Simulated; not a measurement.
## Pressure series in SnTe

Take SnTe in the rock salt structure (space group Fm-3m, No. 225; a = 6.4092 Å) as the base.

Cell and atoms are relaxed at each pressure.

All numbers come from PBE, PAW, 420 eV (without spin-orbit coupling).

Notes on the quantities. enthalpy: H = E + PV relative to the base's energy.

```tsv
variant	band gap	enthalpy	shortest interatomic distance
base	0.05 eV	–	3.205 Å
pressure −2 GPa	0.20 eV	-0.42 eV/atom	3.265 Å
pressure −1 GPa	0.12 eV	-0.21 eV/atom	3.233 Å
pressure 0.9 GPa	zero	+0.18 eV/atom	3.182 Å
pressure 15 GPa	zero	+2.71 eV/atom	2.973 Å
pressure 22.5 GPa	zero	+3.90 eV/atom	2.906 Å
pressure 30 GPa	zero	+5.02 eV/atom	2.854 Å
```

With Te present, leaving out spin-orbit coupling can change the band edges. Load acts through the strain it causes; cell and atoms are relaxed under it. No phonon test of stability was made. Competing high-pressure phases were not computed. All final runs are without spin polarisation. The zero or small gap of SnTe can change with the level of theory.
